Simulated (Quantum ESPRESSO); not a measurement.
Input and output of a self-consistent single point for PbSe (Fm-3m, 2 atoms in the cell) (Quantum ESPRESSO).

Level of theory: PBEsol, PSlibrary ultrasoft (PBE) pseudopotentials (plane waves; Quantum ESPRESSO).

```
PbSe
1.0
    0.00000     3.06270     3.06270
    3.06270     0.00000     3.06270
    3.06270     3.06270     0.00000
Pb Se
1 1
Cartesian
  0.00000   0.00000   0.00000
  3.06270   3.06270   3.06270
```

Reference input (self-consistent single point, DFT, PBE, plane waves, PSlibrary ultrasoft (PBE) pseudopotentials): ecutwfc = 55 Ry; ecutrho = 330 Ry; occupations = smearing; smearing = gauss; degauss = 0.000734986 Ry; potentials = {Pb: Pb.pbe-dn-rrkjus_psl.1.0.0.UPF, Se: Se.pbe-n-rrkjus_psl.1.0.0.UPF}; K_POINTS = automatic 6 6 6 0 0 0; conv_thr = 1e-09 Ry; mixing_beta = 0.7. This run's input differs from it in these lines:

```diff
@@ -17,2 +17,3 @@
  degauss = 0.000734986
+ input_dft = 'pbesol'
 /
```

Output (repeated stretches shortened):

```
     Self-consistent Calculation

     iteration #  1     ecut=    55.00 Ry     beta= 0.70

     Threshold (ethr) on eigenvalues was too large:
     Diagonalizing with lowered threshold

     total energy              =    -155.98204908 Ry
     estimated scf accuracy    <       0.05819537 Ry

     iteration #  2     ecut=    55.00 Ry     beta= 0.70

     total energy              =    -155.99635498 Ry
     estimated scf accuracy    <       0.04105759 Ry

     iteration #  3     ecut=    55.00 Ry     beta= 0.70

     total energy              =    -156.00550537 Ry
     estimated scf accuracy    <       0.00039664 Ry

   [... 3 blocks of this kind left out ...]

     iteration #  7     ecut=    55.00 Ry     beta= 0.70

     total energy              =    -156.00560029 Ry
     estimated scf accuracy    <          1.9E-09 Ry

     iteration #  8     ecut=    55.00 Ry     beta= 0.70
     End of self-consistent calculation

     the Fermi energy is     8.0959 ev

!    total energy              =    -156.00560029 Ry
     estimated scf accuracy    <          1.6E-10 Ry
     smearing contrib. (-TS)   =      -0.00000000 Ry
     internal energy E=F+TS    =    -156.00560029 Ry

     convergence has been achieved in   8 iterations

     Forces acting on atoms (cartesian axes, Ry/au):

     atom    1 type  1   force =     0.00000000    0.00000000    0.00000000
     atom    2 type  2   force =     0.00000000    0.00000000    0.00000000

     Total force =     0.000000     Total SCF correction =     0.000000

          total   stress  (Ry/bohr**3)                   (kbar)     P=      -10.13
  -0.00006887   0.00000000  -0.00000000          -10.13        0.00       -0.00
   0.00000000  -0.00006887   0.00000000            0.00      -10.13        0.00
  -0.00000000  -0.00000000  -0.00006887           -0.00       -0.00      -10.13

   JOB DONE.
```

The run converged in 8 iterations. Against the reference run the pressure goes from 1.68 to -1.01 GPa and the gap on the mesh goes from 0.298 to 0.196 eV.

The starting cell comes from a database of computed structures (which also holds hypothetical and non-ambient phases and stackings), without a prior relaxation at this level. Its lattice was rescaled by a random factor within 2.5 % of one. Spin-orbit coupling is off.
